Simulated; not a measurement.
The parent structure is AlN in the zinc blende structure (space group F-43m, No. 216).

```
AlN
1.0
    0.00000     2.18887     2.18887
    2.18887     0.00000     2.18887
    2.18887     2.18887     0.00000
Al N
1 1
Direct
  0.00000   0.00000   0.00000
  0.25000   0.25000   0.25000
```

Cartesian axes are those of the cell as printed.

Calculations: PBEsol, no spin-orbit coupling.

Before the change:

The valley order comes out as X along ⟨100⟩ 3.19 eV; Γ 4.06 eV and the pressure is -0.01 GPa.

Modification: tensile biaxial strain of 2.00 % in the plane normal to [001], as in epitaxy on a mismatched substrate; the out-of-plane cell vector and the atoms relax.

Problem. Estimate the effect on the valley order and pressure.

Solution. The valley order (the lowest conduction-band minima on the path, energy above the VBM, named in the base's zone) changes from X along ⟨100⟩ 3.19 eV; Γ 4.06 eV to X along [001] 2.96 eV; X along [100] 3.15 eV; Γ 3.80 eV; the pressure (mean of the normal stresses, compression positive) shrinks by 3.27 GPa (-0.01 GPa → -3.28 GPa).

The levels and masses belong to the bands next to the band gap. No phonon test of stability was made. This is not the structure that AlN has at room temperature and ambient pressure.
